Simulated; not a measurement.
zinc blende CdS, (001) cell, strained to MgSe (CdS held in this type, which need not be the stable form; held in plane at the lattice of MgSe): strain +1.17 and +1.17 % in plane, -1.64 % along the normal after relaxing.

```xyz
4
Lattice="4.2393 0.0000 0.0000 0.0000 4.2393 0.0000 0.0000 0.0000 5.8285" Properties=species:S:1:pos:R:3 pbc="T T T"
Cd     0.0000     0.0000     0.0000
S      2.1196     0.0000     1.4571
Cd     2.1196     2.1196     2.9143
S      0.0000     2.1196     4.3714
```

Methods: PBE (plane waves to 420 eV, PAW); r2SCAN (plane waves to 500 eV, PAW); PBE with spin-orbit coupling (plane waves to 420 eV, PAW); HSE06 (plane waves to 420 eV, PAW). Geometries and values that name no level are of the first. Values not marked SOC have no spin–orbit coupling; PBE gaps are too small against experiment. Its k-point mesh 7×7×5, Fermi–Dirac width 0.01 eV. HSE06 ran on meshes of its own (5×5×4); its edges and gaps are taken over the mesh and over extra points off it, mostly where PBE has its edges.

All levels ran on one geometry.

| level | mesh | gap (eV) | valence edge over the mean potential (eV) | conduction edge (eV) |
|---|---|---|---|---|
| PBE | 7×7×5 | 0.97 | 0.90 | 1.88 |
| r2SCAN | 7×7×5 | 1.42 | 0.63 | 2.05 |
| HSE06 | 5×5×4 | (withheld) | (withheld) | (withheld) |
| PBE+SOC | 7×7×5 | 0.97 | 0.91 | 1.87 |

Task: Complete the blanks.

Result: 
- HSE06, gap (eV): 1.97
- HSE06, valence edge over the mean potential (eV): 0.26
- HSE06, conduction edge (eV): 2.23
